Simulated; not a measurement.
Take GaP in the zinc blende structure (space group F-43m, No. 216) as the base.

```
CELL_PARAMETERS angstrom
      0.00000     2.72569     2.72569
      2.72569     0.00000     2.72569
      2.72569     2.72569     0.00000
ATOMIC_POSITIONS crystal
  P  0.75000 0.75000 0.75000
  Ga 0.00000 0.00000 0.00000
```

The other end (x = 1) is GaAs in the zinc blende structure (space group F-43m, No. 216): 22.75 Å³/atom, gap 0.96 eV.

Computed with DFT with r2SCAN, PAW potentials and a 500 eV plane-wave cutoff, no spin-orbit coupling.

Before the change:

| Item | Value |
|---|---|
| Band gap | 1.85 eV |

The change: a fraction x = 0.667 of the P sites is given to As, ordered in a cell of 6 atoms (starting symmetry I-4m2) and fully relaxed.

Starting cell:

```
Ga3As2P
1.0
    0.00000    -2.79838    -2.79838
    0.00000    -2.79838     2.79838
   -8.39514     2.79838     0.00000
As P Ga
2 1 3
Direct
  0.25000   0.75000   0.50000
  0.58333   0.08333   0.16667
  0.91667   0.41667   0.83333
  0.00000   0.00000   0.00000
  0.33333   0.33333   0.66667
  0.66667   0.66667   0.33333
```

**Question.** What does the calculation give for the band gap and mean first-shell distances after the change?

**Answer.** The band gap falls by 0.474 eV (1.85 eV → 1.37 eV); the mean first-shell distances amounts to P–Ga 2.386 Å (end compound 2.361 Å), As–Ga 2.441 Å (end compound 2.454 Å).

These are small ordered cells, not random alloys; other orderings at the same x differ. Semilocal Kohn–Sham gaps tend to fall short of experiment. No phonon test of stability was made.
